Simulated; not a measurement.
Relaxation of the outer planes of the (111) surface of fcc Au in its 1x1 cell (the real clean face reconstructs), outermost plane spacing 2.40 Å in the ideal cut.

Level of theory: PBE (plane waves to 420 eV, PAW).

Model: 11-atom slab, 24.0 Å thick at the start, 15x15x1 mesh, Fermi-Dirac 0.1 eV, dipole correction, all atoms relaxed; start symmetry kept, larger cells not searched; no spin, no spin-orbit, no U.

```csv
plane,atoms,bulk spacing to the next (Å),relaxed spacing (Å),change (%),rumpling (Å)
1,Au,2.400,2.429,1.2,0.00
2,Au,2.400,2.394,-0.3,0.00
```
